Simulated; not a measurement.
A set of related cells and their work function (top / bottom face where they differ).

Cell A: a slab of W (bcc, Im-3m) cut along (110), 30 atoms, oblique cell of 5.51 × 8.27 Å (43.0 Å²), symmetry Cmmm within 0.02 Å, 8.9 Å thick under 16 Å of vacuum, in-plane vectors held at the crystal's; planes from bottom to top: W6 × 5; all atoms within 0.5 Å of the crystal's sites, so no reconstruction; spin state with PBE: run without spin, k-point mesh 7×5×1.
```
CELL_PARAMETERS angstrom
      5.51457     0.00000     0.00000
      2.75728     7.79877     0.00000
      0.00000     0.00000    25.00525
ATOMIC_POSITIONS crystal
  W  0.83333 0.66667 0.32283
  W  0.25000 0.50000 0.40964
  W  0.83333 0.66667 0.50000
  W  0.25000 0.50000 0.59036
  W  0.83333 0.66667 0.67717
  W  0.33333 0.66667 0.32283
  W  0.75000 0.50000 0.40964
  W  0.33333 0.66667 0.50000
  W  0.75000 0.50000 0.59036
  W  0.33333 0.66667 0.67717
  W  0.66667 0.33333 0.32283
  W  0.08333 0.16667 0.40964
  W  0.66667 0.33333 0.50000
  W  0.08333 0.16667 0.59036
  W  0.66667 0.33333 0.67717
  W  0.16667 0.33333 0.32283
  W  0.58333 0.16667 0.40964
  W  0.16667 0.33333 0.50000
  W  0.58333 0.16667 0.59036
  W  0.16667 0.33333 0.67717
  W  0.50000 0.00000 0.32283
  W  0.91667 0.83333 0.40964
  W  0.50000 0.00000 0.50000
  W  0.91667 0.83333 0.59036
  W  0.50000 0.00000 0.67717
  W  0.00000 0.00000 0.32283
  W  0.41667 0.83333 0.40964
  W  0.00000 0.00000 0.50000
  W  0.41667 0.83333 0.59036
  W  0.00000 0.00000 0.67717
```

Cell B: a stack of composition Sn5W30 built on W (bcc, Im-3m) (110), with 30 atoms on that crystal's sites, 35 atoms, oblique cell of 5.51 × 8.27 Å (43.0 Å²), symmetry P2 within 0.02 Å, 11.8 Å thick under 16 Å of vacuum, in-plane vectors held at the crystal's, which may strain the added film; planes from bottom to top: W6 × 5 | Sn5; spin state with PBE: run without spin, k-point mesh 7×5×1.
```yaml
crystal:
  lattice:
    - [5.51457, 0.00000, 0.00000]
    - [2.75728, 7.79877, 0.00000]
    - [0.00000, 0.00000, 27.46569]
  atoms:
    - { symbol: W, position: [0.83320, 0.66666, 0.29299] }
    - { symbol: W, position: [0.24985, 0.50003, 0.37211] }
    - { symbol: W, position: [0.83342, 0.66673, 0.45450] }
    - { symbol: W, position: [0.24980, 0.49956, 0.53628] }
    - { symbol: W, position: [0.83789, 0.66615, 0.61784] }
    - { symbol: W, position: [0.33316, 0.66664, 0.29300] }
    - { symbol: W, position: [0.75015, 0.49997, 0.37211] }
    - { symbol: W, position: [0.33341, 0.66656, 0.45440] }
    - { symbol: W, position: [0.75020, 0.50044, 0.53628] }
    - { symbol: W, position: [0.33718, 0.66806, 0.61704] }
    - { symbol: W, position: [0.66684, 0.33336, 0.29300] }
    - { symbol: W, position: [0.08335, 0.16657, 0.37212] }
    - { symbol: W, position: [0.66659, 0.33344, 0.45440] }
    - { symbol: W, position: [0.08254, 0.16710, 0.53629] }
    - { symbol: W, position: [0.66282, 0.33194, 0.61704] }
    - { symbol: W, position: [0.16680, 0.33334, 0.29299] }
    - { symbol: W, position: [0.58334, 0.16672, 0.37210] }
    - { symbol: W, position: [0.16658, 0.33327, 0.45450] }
    - { symbol: W, position: [0.58290, 0.16645, 0.53601] }
    - { symbol: W, position: [0.16211, 0.33385, 0.61784] }
    - { symbol: W, position: [0.50000, 0.00000, 0.29296] }
    - { symbol: W, position: [0.91665, 0.83343, 0.37212] }
    - { symbol: W, position: [0.50000, 0.00000, 0.45439] }
    - { symbol: W, position: [0.91746, 0.83290, 0.53629] }
    - { symbol: W, position: [0.50000, 0.00000, 0.61700] }
    - { symbol: W, position: [0.00000, 0.00000, 0.29300] }
    - { symbol: W, position: [0.41666, 0.83328, 0.37210] }
    - { symbol: W, position: [0.00000, 0.00000, 0.45442] }
    - { symbol: W, position: [0.41710, 0.83355, 0.53601] }
    - { symbol: W, position: [0.00000, 0.00000, 0.61795] }
    - { symbol: Sn, position: [0.56993, 0.80023, 0.70799] }
    - { symbol: Sn, position: [0.81781, 0.40356, 0.71083] }
    - { symbol: Sn, position: [0.18219, 0.59644, 0.71083] }
    - { symbol: Sn, position: [0.43007, 0.19977, 0.70799] }
    - { symbol: Sn, position: [0.00000, 0.00000, 0.72316] }
```

Computed with an electronic-structure code (plane waves, PAW), its PAW set soft_1, cutoff 420 eV, 500 eV for r2SCAN. The structures are at rest with PBE, within the held lattices; other levels are single points on them. Neutral cells; Fermi-Dirac smearing of at most 0.10 eV in the solids, energies taken to zero width. The lattices are those relaxed with PBE or held as stated, so at other levels the solids can be strained, which adds to the spread. Larger cells are relaxed from a start prepared with the learned potential CHGNet, on a coarser mesh till forces fall under 0.03 eV/Å, which some starts already meet. No structure search was made; lower ones may exist. Spin-orbit coupling is left out. No correction for cell size. A dispersion term ran beside these levels; it doesn't touch the electrons. Vacuum level less Fermi level; the slabs are metallic.

**Question.** Give the work function (top / bottom face where they differ) (eV) at the level r2SCAN, cell by cell.

**Answer.** 
```csv
system,r2SCAN
A,4.84
B,4.56 / 4.86
```

With r2SCAN the top face's value of A exceeds that of B by 0.28 eV.

**Question.** How do the other levels compare?

**Answer.** 
| system | PBE |
|---|---|
| A | 4.78 |
| B | 4.40 / 4.79 |

With PBE the top face's value of A exceeds that of B by 0.38 eV.

The program is a code for electronic structure.
